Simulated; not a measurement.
Start of a relaxation of Y-slab on SnS2 (a run towards one local minimum) (SnS2 octahedral (1T); with S of the lower layer towards Y of the upper; layers strained to one cell):

```yaml
crystal:
  lattice:
    - [3.66429, 0.00000, 0.00000]
    - [-1.83214, 3.17337, 0.00000]
    - [0.00000, 0.00000, 32.29000]
  atoms:
    - { symbol: S, position: [0.66667, 0.33333, 0.27872] }
    - { symbol: Sn, position: [0.00000, 0.00000, 0.32456] }
    - { symbol: S, position: [0.33333, 0.66667, 0.37039] }
    - { symbol: Y, position: [0.00000, 0.00000, 0.46020] }
    - { symbol: Y, position: [0.66667, 0.33333, 0.54723] }
    - { symbol: Y, position: [0.00000, 0.00000, 0.63425] }
    - { symbol: Y, position: [0.66667, 0.33333, 0.72128] }
```

All values below come from PBE (plane waves to 420 eV, PAW). Scalar-relativistic, without spin–orbit coupling. Its k-point mesh 15×15×1, Fermi–Dirac width 0.05 eV. A dipole correction is on.

No dispersion term is used. Held fixed: the whole cell; x and y of atoms 6, 7 are held; free forces relaxed under 0.012 eV/Å.

What does it relax into, and how much energy is released?

The energy falls by 1.854 eV, and the end has space group P3m1, which the start had and the run cannot lower; the largest move of an atom within the cell is 1.386 Å (S3). The SnS2 layer does not stay whole: its upper S leaves Sn and bonds to the Y surface.

```yaml
crystal:
  lattice:
    - [3.66429, 0.00000, 0.00000]
    - [-1.83214, 3.17337, 0.00000]
    - [0.00000, 0.00000, 32.29000]
  atoms:
    - { symbol: S, position: [0.66667, 0.33333, 0.24006] }
    - { symbol: Sn, position: [0.00000, 0.00000, 0.28636] }
    - { symbol: S, position: [0.33333, 0.66667, 0.41332] }
    - { symbol: Y, position: [0.00000, 0.00000, 0.45816] }
    - { symbol: Y, position: [0.66667, 0.33333, 0.55939] }
    - { symbol: Y, position: [0.00000, 0.00000, 0.64694] }
    - { symbol: Y, position: [0.66667, 0.33333, 0.73240] }
```
